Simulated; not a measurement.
Base system: BeTe in the zinc blende structure (space group F-43m, No. 216; a = 5.664 Å). Axes: x, y, z lie along the cube axes.

One thing is altered: the cell is stretched by 1.50 % along z with no lateral relaxation, atoms relaxed at fixed cell.

Calculations: DFT with PBE, PAW potentials and a 420 eV plane-wave cutoff, no spin-orbit coupling.

Q: Give the band edges at the high-symmetry points of the new zone, measured from its valence-band maximum.

A: 
```json
[
 {"point": "Γ", "valence edge (eV)": "0.00", "conduction edge (eV)": "3.57"},
 {"point": "X", "valence edge (eV)": "-2.57", "conduction edge (eV)": "2.00"},
 {"point": "P", "valence edge (eV)": "-3.07", "conduction edge (eV)": "5.16"},
 {"point": "N", "valence edge (eV)": "-1.04", "conduction edge (eV)": "2.97"},
 {"point": "M", "valence edge (eV)": "-2.48", "conduction edge (eV)": "2.10"},
 {"point": "S", "valence edge (eV)": "-2.06", "conduction edge (eV)": "2.84"},
 {"point": "S₀", "valence edge (eV)": "-2.06", "conduction edge (eV)": "2.84"},
 {"point": "R", "valence edge (eV)": "-3.08", "conduction edge (eV)": "5.17"},
 {"point": "G", "valence edge (eV)": "-3.08", "conduction edge (eV)": "5.17"}
]
```

The gap is 2.00 eV, indirect, Γ → X.

Spin-orbit coupling, missing from the scalar runs, can matter with Te. The cells carry an imposed strain or load. Whether these cells are dynamically stable was not tested. Labels are those of the standard path for the cell's own space group.
